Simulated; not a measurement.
Data:

```xyz
3
Lattice="1.5603 0.9008 5.8407 -1.5603 0.9008 5.8407 0.0000 -1.8017 5.8407" Properties=species:S:1:pos:R:3 pbc="T T T"
W      0.0000     0.0000     0.0112
S      0.0000     0.0000     7.4216
S      0.0000     0.0000     4.2843
```

The numbers are results of r2SCAN, rigid bands (plane waves, PAW, scalar-relativistic), not measurements. Condition of this run: functional r2SCAN on the same cell. How the cell was made: cell and atoms relaxed with PBEsol+d3bj.

### Question
Predict the electron conductivity mass (n e² τ/σ) at 300 K, by direction if it differs.

### Answer
0.57 (x), 0.57 (y), 0.40 (z) mₑ.

### Question
And the band gap?

### Answer
0.82 eV at this level; semilocal functionals usually fall short of the measured gap.

Rigid bands, one relaxation time for all states, no polarons. Spin-orbit coupling is left out; with an element as heavy as tungsten it can shift and split the band edges, and so change the gap and the masses. Geometry: cell and atoms relaxed with PBEsol+D3(BJ).

WS2 (R3m) is not the form stable at room temperature and pressure; it is a metastable, high-pressure, high- or low-temperature or hypothetical form. PBEsol with a dispersion correction tends to overbind, so the cell can be several per cent short, in bad cases over ten, which usually narrows a gap: WS2 (R3m).
